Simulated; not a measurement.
A (111) superlattice of 4 double layers of CuBr and 5 of CuI (both in the zinc blende type), in-plane lattice that of CuBr; the cell holds Cu9Br4I5. The layers are 13.2 Å (CuBr) and 18.4 Å (CuI) thick, and the averaged potential energy of an electron has a slope of +2.0 MV/cm × e in CuBr.

Computed with PBE (plane waves to 420 eV, PAW). Scalar-relativistic, without spin–orbit coupling. Its k-point mesh 9×9×1, Fermi–Dirac width 0.01 eV.

### Question
What slope would periodicity ask of CuI if the potential steps at the two interfaces cancelled, and by how much does the electron's potential energy rise across CuBr?

### Answer
The potential must return over a period, so the slope in CuI is −(+2.0) × 13.2 / 18.4 = -1.4 MV/cm × e if the steps at the two interfaces cancel; the supercell shows -0.8, so this estimate fails here: the two (111) interfaces are not equivalent, and their steps need not cancel. The rise across CuBr is 0.26 eV.
